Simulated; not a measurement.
B interstitial in TiSi2 (Fddd). These are PBE, PAW (plane waves to 420 eV) values and carry that method's errors.

Input file:

Input:
```yaml
crystal:
  lattice:
    - [9.61012558, 0.0, 0.0]
    - [0.0, 8.26450448, 0.0]
    - [0.0, 0.0, 8.56652478]
  atoms:
    - { symbol: Ti, position: [0.0, 0.0, 0.5] }
    - { symbol: Ti, position: [0.0, 0.5, 0.0] }
    - { symbol: Ti, position: [0.125, 0.25, 0.75] }
    - { symbol: Ti, position: [0.125, 0.75, 0.25] }
    - { symbol: Ti, position: [0.25, 0.0, 0.0] }
    - { symbol: Ti, position: [0.25, 0.5, 0.5] }
    - { symbol: Ti, position: [0.375, 0.25, 0.25] }
    - { symbol: Ti, position: [0.375, 0.75, 0.75] }
    - { symbol: Si, position: [0.0, 0.1630688, 0.0] }
    - { symbol: Si, position: [0.0, 0.3369312, 0.5] }
    - { symbol: Si, position: [0.0, 0.6630688, 0.5] }
    - { symbol: Si, position: [0.0, 0.8369312, 0.0] }
    - { symbol: Si, position: [0.125, 0.0869312, 0.25] }
    - { symbol: Si, position: [0.125, 0.4130688, 0.25] }
    - { symbol: Si, position: [0.125, 0.5869312, 0.75] }
    - { symbol: Si, position: [0.125, 0.9130688, 0.75] }
    - { symbol: Si, position: [0.25, 0.1630688, 0.5] }
    - { symbol: Si, position: [0.25, 0.3369312, 0.0] }
    - { symbol: Si, position: [0.25, 0.6630688, 0.0] }
    - { symbol: Si, position: [0.25, 0.8369312, 0.5] }
    - { symbol: Si, position: [0.375, 0.0869312, 0.75] }
    - { symbol: Si, position: [0.375, 0.4130688, 0.75] }
    - { symbol: Si, position: [0.375, 0.5869312, 0.25] }
    - { symbol: Si, position: [0.375, 0.9130688, 0.25] }
    - { symbol: Ti, position: [0.5, 0.0, 0.5] }
    - { symbol: Ti, position: [0.5, 0.5, 0.0] }
    - { symbol: Ti, position: [0.625, 0.25, 0.75] }
    - { symbol: Ti, position: [0.625, 0.75, 0.25] }
    - { symbol: Ti, position: [0.75, 0.0, 0.0] }
    - { symbol: Ti, position: [0.75, 0.5, 0.5] }
    - { symbol: Ti, position: [0.875, 0.25, 0.25] }
    - { symbol: Ti, position: [0.875, 0.75, 0.75] }
    - { symbol: Si, position: [0.5, 0.1630688, 0.0] }
    - { symbol: Si, position: [0.5, 0.3369312, 0.5] }
    - { symbol: Si, position: [0.5, 0.6630688, 0.5] }
    - { symbol: Si, position: [0.5, 0.8369312, 0.0] }
    - { symbol: Si, position: [0.625, 0.0869312, 0.25] }
    - { symbol: Si, position: [0.625, 0.4130688, 0.25] }
    - { symbol: Si, position: [0.625, 0.5869312, 0.75] }
    - { symbol: Si, position: [0.625, 0.9130688, 0.75] }
    - { symbol: Si, position: [0.75, 0.1630688, 0.5] }
    - { symbol: Si, position: [0.75, 0.3369312, 0.0] }
    - { symbol: Si, position: [0.75, 0.6630688, 0.0] }
    - { symbol: Si, position: [0.75, 0.8369312, 0.5] }
    - { symbol: Si, position: [0.875, 0.0869312, 0.75] }
    - { symbol: Si, position: [0.875, 0.4130688, 0.75] }
    - { symbol: Si, position: [0.875, 0.5869312, 0.25] }
    - { symbol: Si, position: [0.875, 0.9130688, 0.25] }
    - { symbol: B, position: [0.0, 0.0, 0.1288] }
  host:
    repeats: [2, 1, 1]
    atoms:
      - { symbol: Ti, position: [0.0, 0.0, 0.5] }
      - { symbol: Ti, position: [0.0, 0.5, 0.0] }
      - { symbol: Ti, position: [0.25, 0.25, 0.75] }
      - { symbol: Ti, position: [0.25, 0.75, 0.25] }
      - { symbol: Ti, position: [0.5, 0.0, 0.0] }
      - { symbol: Ti, position: [0.5, 0.5, 0.5] }
      - { symbol: Ti, position: [0.75, 0.25, 0.25] }
      - { symbol: Ti, position: [0.75, 0.75, 0.75] }
      - { symbol: Si, position: [0.0, 0.1630688, 0.0] }
      - { symbol: Si, position: [0.0, 0.3369312, 0.5] }
      - { symbol: Si, position: [0.0, 0.6630688, 0.5] }
      - { symbol: Si, position: [0.0, 0.8369312, 0.0] }
      - { symbol: Si, position: [0.25, 0.0869312, 0.25] }
      - { symbol: Si, position: [0.25, 0.4130688, 0.25] }
      - { symbol: Si, position: [0.25, 0.5869312, 0.75] }
      - { symbol: Si, position: [0.25, 0.9130688, 0.75] }
      - { symbol: Si, position: [0.5, 0.1630688, 0.5] }
      - { symbol: Si, position: [0.5, 0.3369312, 0.0] }
      - { symbol: Si, position: [0.5, 0.6630688, 0.0] }
      - { symbol: Si, position: [0.5, 0.8369312, 0.5] }
      - { symbol: Si, position: [0.75, 0.0869312, 0.75] }
      - { symbol: Si, position: [0.75, 0.4130688, 0.75] }
      - { symbol: Si, position: [0.75, 0.5869312, 0.25] }
      - { symbol: Si, position: [0.75, 0.9130688, 0.25] }
basis:
  ecutwfc: 420
  ecutrho_ratio: 4
  xc_grid: 2
kpoints:
  mp_grid: { grid: [4, 5, 4], shift: [0.5, 0.0, 0.5] }
hamiltonian:
  xc: pbe
  dispersion: none
  pseudopotentials: { kind: paw }
scf:
  n_extra_bands: 42
  occupations: { method: fermi_dirac, width: 0.05 }
relax:
  f_tol: 0.02
  max_steps: 90
checkpoint:
  write: qp0m0.run
  write_every: 1000
output:
  forces: true
```

Program output, shortened and rounded:

```
Relaxation: its limit of steps is 90 (relax.max_steps)
WARN dft: RAYON_NUM_THREADS=4 ignored (pool sized by the plan → 4); use --threads N
Pseudopotentials: kind: paw
Pseudopotential: Ti, paw, valence charge 12
Pseudopotential: Si, paw, valence charge 4
Pseudopotential: B, paw, valence charge 3
Functional definition: PBE
Crystal: 49 atoms, lattice volume = 680.378 Å³
Basis set: ecut = 420 eV, 13295 PW (Γ), exchange–correlation on 144×120×120 points (8 copies of the dense FFT grid, shifted against one another)
Bands: 204, of which v1, the nominal top of the filled ones, is band 162 counted from 1 (161 counted from 0)
Symmetry: 2 space group operations
Space group: P2 (ITA 3), of the structure as read, at distance tolerance 8.8e-5 Å
k-points: 20 of 80 (time reversal used)
Initial density: superposition of atomic densities (neutral atoms: chi_scale 0, normalization atom), corrected by the library's trained network
Initial wavefunctions: pseudopotential atomic-orbital guess
Eigensolver: davidson
Functional: x = pbe(κ = 0.804, μ = 0.219515), c = pbe(β = 0.066725)
SCF iter   1: F=—  HF=-60519.301583 eV  |F-HF|=—  |Δ(HF+E_count)|=         —  Δρ=5.07e-3  dr2=2.87e-1  ethr=1.77e-3  ⟨swp⟩=6.2  Hψ=17944  notcnv=0  defer=62
all-band conjugate gradients solve this SCF's bands
preconditioner: auto → Kerker (q_TF=auto, 2.410 Å⁻¹)
SCF iter   2: F=—  HF=-60519.274207 eV  |F-HF|=—  |Δ(HF+E_count)|=   2.74e-2  Δρ=2.27e-3  dr2=5.25e-2  ethr=8.88e-5  ⟨swp⟩=2.0  Hψ=5528  notcnv=0  defer=429
SCF iter   3: F=—  HF=-60519.269652 eV  |F-HF|=—  |Δ(HF+E_count)|=   4.55e-3  Δρ=7.63e-4  dr2=6.14e-3  ethr=1.63e-5  ⟨swp⟩=2.5  Hψ=5062  notcnv=0  defer=429
SCF iter   4: F=—  HF=-60519.268148 eV  |F-HF|=—  |Δ(HF+E_count)|=   1.50e-3  Δρ=1.45e-4  dr2=1.73e-4  ethr=1.90e-6  ⟨swp⟩=2.0  Hψ=5609  notcnv=0  defer=429
iter 5 did not close the SCF: its close was put off for the readings that it lacked (scf_convergence_deferred on its scf_iter line)
SCF iter   5: F=-60519.268123 eV  HF=-60519.268125 eV  |F-HF|=2.41e-6  |Δ(HF+E_count)|=   2.31e-5  Δρ=2.74e-5  dr2=5.56e-6  ethr=5.37e-8  ⟨swp⟩=2.0  Hψ=4808  notcnv=0  defer=429
SCF iter   6: F=-60519.268125 eV  HF=-60519.268125 eV  |F-HF|=2.17e-7  |Δ(HF+E_count)|=   5.44e-8  Δρ=6.25e-6  dr2=3.32e-7  ethr=1.72e-9  ⟨swp⟩=1.9  Hψ=13446  notcnv=0
SCF 1 converged in 6 iterations: F = -60519.268125 eV  dr2 = 3.32e-7
relax step   1: F+E_penalty+E_count = -60519.26812486 eV  Δ(F+E_penalty+E_count) = +0.000e0 eV  max|allowed force component| = 4.764e0 eV/Å  Δτ_max = 0.0000 Å  (6 SCF iters, dr2 threshold 1.00e-5 eV, accepted)
relax step   2: F+E_penalty+E_count = -60521.46345636 eV  Δ(F+E_penalty+E_count) = -2.195e0 eV  max|allowed force component| = 2.445e0 eV/Å  Δτ_max = 0.1083 Å  (6 SCF iters, dr2 threshold 1.00e-4 eV, accepted)
relax step   3: F+E_penalty+E_count = -60522.54580619 eV  Δ(F+E_penalty+E_count) = -1.082e0 eV  max|allowed force component| = 6.008e-1 eV/Å  Δτ_max = 0.1548 Å  (6 SCF iters, dr2 threshold 1.00e-4 eV, accepted)
relax step   4: F+E_penalty+E_count = -60522.10241593 eV  Δ(F+E_penalty+E_count) = +4.434e-1 eV  max|allowed force component| = 8.973e-1 eV/Å  Δτ_max = 0.2000 Å  (6 SCF iters, dr2 threshold 2.26e-5 eV, rejected (line search))
relax step   5: F+E_penalty+E_count = -60522.64948682 eV  Δ(F+E_penalty+E_count) = -1.037e-1 eV  max|allowed force component| = 1.102e-1 eV/Å  Δτ_max = 0.1000 Å  (8 SCF iters, accepted)
relax step   6: F+E_penalty+E_count = -60522.65597573 eV  Δ(F+E_penalty+E_count) = -6.489e-3 eV  max|allowed force component| = 1.806e-2 eV/Å  Δτ_max = 0.0276 Å  (6 SCF iters, dr2 threshold 7.60e-7 eV, accepted)
relax step   7: F+E_penalty+E_count = -60522.65597576 eV  Δ(F+E_penalty+E_count) = -3.261e-8 eV  max|allowed force component| = 1.806e-2 eV/Å  Δτ_max = 0.0000 Å  (7 SCF iters, accepted)
the relaxation is at rest under the 2 symmetry operations that the run kept from its start: a minimum is not shown …
SCF converged after 7 iterations
Stability not checked: this state was not tested for a lower state beside it, because too few of the mixer's solves of this state at the end of the SCF gave a …
Free energy (F): -60522.655976 eV
Harris-Foulkes:  -60522.655976 eV  (|F-HF|=7.28e-12)
Internal energy: -60522.535757 eV  (E = F + TS)
E sigma→0 (E₀):  -60522.595866 eV
Entropy (-TS):   -0.120219 eV (-2.453 meV/atom)
Fermi energy:    12.717039 eV
--- Per-component energies (eV) ---
  E_band       = -1713.801461
  E_kinetic    = 5806.325892
  E_local      = -16262.816980  (includes V_loc(G=0)·N_el)
  E_nonlocal   = 948.861333
  E_hartree    = 7092.025557
  E_xc         = -3419.982863
  E_vxc        = -3570.264806  (∫ρ·V_xc dr)
  E_paw        = -33248.776798  (= ΣΔE_a)
  E_vpaw       = -2819.960097  (= ΣTr[D̂ρ^β])
  E_aug_tail   = 0.002109  (compensation charges beyond the density's cutoff)
  E_ewald      = -21438.174007
  E_smearing   = -0.120219  (= −TS)
  E_closure    = -0.000000  (closes the sum)
  Σ components = -60522.655976   (vs F -60522.655976, Δ=0.00e0)
  [band-id]    e_kinetic+e_local+e_nonlocal+2·e_hartree+e_vxc+e_vpaw+e_augmentation_tail = -1713.801435   (vs E_band -1713.801461, Δ=2.64e-5)
--- Forces (eV/Å), atoms counted from 1 ---
  atom   1  Ti     0.00000000     0.00000000    -0.01016615
  atom   2  Ti     0.00000000     0.00000000     0.00619047
  atom   3  Ti     0.00662681    -0.00262071    -0.00753312
  atom   4  Ti     0.01805511    -0.00983096    -0.00714035
  atom   5  Ti    -0.00474152     0.00771012    -0.00271924
  atom   6  Ti     0.00550948    -0.00088340     0.00820217
  atom   7  Ti     0.00126124     0.00031651    -0.00168755
  atom   8  Ti    -0.00505282    -0.00017983     0.00669413
  atom   9  Si    -0.00687902     0.00630682    -0.00122212
  atom  10  Si     0.00145794    -0.00505120    -0.00778169
  atom  11  Si    -0.00145794     0.00505120    -0.00778169
  atom  12  Si     0.00687902    -0.00630682    -0.00122212
  atom  13  Si     0.00538527    -0.00258936     0.00052215
  atom  14  Si     0.00495497     0.00394232     0.00489948
  atom  15  Si     0.00074389    -0.00273620     0.00112162
  atom  16  Si    -0.00237690    -0.00397672     0.00140138
  atom  17  Si    -0.01405271     0.00526600    -0.01435978
  atom  18  Si    -0.00465241    -0.00176574     0.00788327
  atom  19  Si     0.00457168    -0.00013045     0.00532594
  atom  20  Si     0.00467518    -0.00420274    -0.00539009
  atom  21  Si     0.00241553    -0.00303188     0.00067622
  atom  22  Si     0.00076605     0.00010981    -0.00519512
  atom  23  Si    -0.00539350     0.00596926    -0.00103654
  atom  24  Si    -0.00940182    -0.01583807     0.01367726
  atom  25  Ti     0.00000000     0.00000000     0.00112674
  atom  26  Ti     0.00000000     0.00000000     0.00933536
  atom  27  Ti     0.00505282     0.00017983     0.00669413
  atom  28  Ti    -0.00126124    -0.00031651    -0.00168755
  atom  29  Ti     0.00474152    -0.00771012    -0.00271924
  atom  30  Ti    -0.00550948     0.00088340     0.00820217
  atom  31  Ti    -0.01805511     0.00983096    -0.00714035
  atom  32  Ti    -0.00662681     0.00262071    -0.00753312
  atom  33  Si    -0.00223962     0.00031393    -0.00129005
  atom  34  Si    -0.00154251     0.00478743     0.00110180
  atom  35  Si     0.00154251    -0.00478743     0.00110180
  atom  36  Si     0.00223962    -0.00031393    -0.00129005
  atom  37  Si     0.00940182     0.01583807     0.01367726
  atom  38  Si     0.00539350    -0.00596926    -0.00103654
  atom  39  Si    -0.00076605    -0.00010981    -0.00519512
  atom  40  Si    -0.00241553     0.00303188     0.00067622
  atom  41  Si    -0.00467518     0.00420274    -0.00539009
  atom  42  Si    -0.00457168     0.00013045     0.00532594
  atom  43  Si     0.00465241     0.00176574     0.00788327
  atom  44  Si     0.01405271    -0.00526600    -0.01435978
  atom  45  Si     0.00237690     0.00397672     0.00140138
  atom  46  Si    -0.00074389     0.00273620     0.00112162
  atom  47  Si    -0.00495497    -0.00394232     0.00489948
  atom  48  Si    -0.00538527     0.00258936     0.00052215
  atom  49  B      0.00000000     0.00000000     0.00121452
  max |Σ_I F_I| component: 5.03e-7 eV/Å
--- Band table ---
  band table: none
--- Relaxed structure (7 steps of the walk, 6 accepted, 0 SCFs on fresh bases) ---
  F+E_penalty+E_count = -60522.65597576 eV   max|allowed force component| = 1.806e-2 eV/Å
  atoms:
    - { symbol: Ti, position: [-1.76826e-19, -1.97049e-19, 0.494720] }
    - { symbol: Ti, position: [-1.76826e-19, 0.5, -0.001473] }
    - { symbol: Ti, position: [0.126318, 0.251867, 0.746756] }
    - { symbol: Ti, position: [0.121873, 0.757684, 0.247161] }
    - { symbol: Ti, position: [0.244524, -0.000473, 0.002741] }
    - { symbol: Ti, position: [0.249835, 0.500355, 0.499371] }
    - { symbol: Ti, position: [0.377571, 0.253593, 0.249677] }
    - { symbol: Ti, position: [0.374646, 0.750357, 0.749936] }
    - { symbol: Si, position: [-0.008261, 0.181385, -0.019444] }
    - { symbol: Si, position: [6.73666e-05, 0.337639, 0.498151] }
    - { symbol: Si, position: [-6.73666e-05, 0.662361, 0.498151] }
    - { symbol: Si, position: [0.008261, 0.818615, -0.019444] }
    - { symbol: Si, position: [0.148864, 0.107949, 0.268190] }
    - { symbol: Si, position: [0.125543, 0.417050, 0.247989] }
    - { symbol: Si, position: [0.125865, 0.587337, 0.748192] }
    - { symbol: Si, position: [0.126527, 0.917582, 0.744010] }
    - { symbol: Si, position: [0.261269, 0.166729, 0.510085] }
    - { symbol: Si, position: [0.250773, 0.337733, -0.002007] }
    - { symbol: Si, position: [0.251794, 0.661946, -0.000180] }
    - { symbol: Si, position: [0.251350, 0.836700, 0.497430] }
    - { symbol: Si, position: [0.376928, 0.084765, 0.755928] }
    - { symbol: Si, position: [0.375912, 0.413776, 0.749540] }
    - { symbol: Si, position: [0.374027, 0.588216, 0.249935] }
    - { symbol: Si, position: [0.376897, 0.913356, 0.250274] }
    - { symbol: Ti, position: [0.5, -1.97049e-19, 0.502478] }
    - { symbol: Ti, position: [0.5, 0.5, 0.000388] }
    - { symbol: Ti, position: [0.625354, 0.249643, 0.749936] }
    - { symbol: Ti, position: [0.622429, 0.746407, 0.249677] }
    - { symbol: Ti, position: [0.755476, 0.000473, 0.002741] }
    - { symbol: Ti, position: [0.750165, 0.499645, 0.499371] }
    - { symbol: Ti, position: [0.878127, 0.242316, 0.247161] }
    - { symbol: Ti, position: [0.873682, 0.748133, 0.746756] }
    - { symbol: Si, position: [0.501351, 0.163280, 0.000819] }
    - { symbol: Si, position: [0.501933, 0.338969, 0.500815] }
    - { symbol: Si, position: [0.498067, 0.661031, 0.500815] }
    - { symbol: Si, position: [0.498649, 0.836720, 0.000819] }
    - { symbol: Si, position: [0.623103, 0.086644, 0.250274] }
    - { symbol: Si, position: [0.625973, 0.411784, 0.249935] }
    - { symbol: Si, position: [0.624088, 0.586224, 0.749540] }
    - { symbol: Si, position: [0.623072, 0.915235, 0.755928] }
    - { symbol: Si, position: [0.748650, 0.163300, 0.497430] }
    - { symbol: Si, position: [0.748206, 0.338054, -0.000180] }
    - { symbol: Si, position: [0.749227, 0.662267, -0.002007] }
    - { symbol: Si, position: [0.738731, 0.833271, 0.510085] }
    - { symbol: Si, position: [0.873473, 0.082418, 0.744010] }
    - { symbol: Si, position: [0.874135, 0.412663, 0.748192] }
    - { symbol: Si, position: [0.874457, 0.582950, 0.247989] }
    - { symbol: Si, position: [0.851136, 0.892051, 0.268190] }
    - { symbol: B, position: [-1.76826e-19, -1.97049e-19, 0.141948] }
```
